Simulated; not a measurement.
AlN (model structure, Fm-3m, No. 225, 6 atoms in the cell; like a known high-pressure phase) was calculated with G0W0@PBEsol (plane waves, hard PAW, contour deformation, complete-basis limit).

Numerical settings: largest k mesh 9×9×2 (not extrapolated in the mesh).

Cell (relaxed with PBEsol):

Space group Fm-3m (No. 225); a = 4.0453 Å, b = 4.0453 Å, c = 4.0453 Å, α = 90.00°, β = 90.00°, γ = 90.00°

```tsv
atom	site	symmetry	x	y	z
Al	4a	m-3m	0.0000	0.0000	0.0000
N	4b	m-3m	0.5000	0.5000	0.5000
```
(The calculation used a cell of 6 atoms; values per cell refer to that cell.)

**Question.** Predict the band gap.

**Answer.** 
- band gap = 6.55 eV (indirect)

Note: the correction to the complete basis was taken at k points off the band edges; the gap holds a correction of +0.49 eV to the complete basis, taken at k points off the band edges; the gap is lowered by 0.15 eV for band edges off the mesh, as the parent functional finds them.

Computed values are for the static lattice.

Cost on a shared machine: very roughly 6 core-hours.

A model structure was made by putting elements into a prototype or built by hand; it is no filed structure, need not be a known phase, and can be a saddle point held by its symmetry.
